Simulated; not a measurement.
Defect: Be vacancy in BeTe (F-43m), charge state -2. The step: a nearby Be atom hops onto the vacant site; the atom moves 3.93 Å along (0.00, 0.49, -0.49) of the unit cell; the moving atom starts with neighbours Te at 2.40, Te at 2.46, 2 Te at 2.48 Å and ends with Te at 2.39, Te at 2.46, 2 Te at 2.48 Å. DFT values are from the program (plane-wave PAW, 420 eV unless said) in a cell of 64 host sites, spin-restricted, static, with no finite-size correction. The charge state is imposed; whether it is stable for some Fermi level was not computed. Forms of the defect that were not tried may lie lower. For the PBE band: the saddle point's order was not checked, and it lies on a symmetry element of the cell, where a band can be held.

```tsv
Level	Forward barrier (eV)	Cost of the band or of the saddle's single point
CHGNet universal potential (has no charge state), its own band	0.85	-
PBE, the Γ point alone, band relaxed	1.58	very roughly 10 core-minutes
PBE, a 2×2×2 k-point mesh shifted by half a step, same geometries	1.57	very roughly 5 core-minutes
```

The program is a quantum-chemistry and plane-wave code.
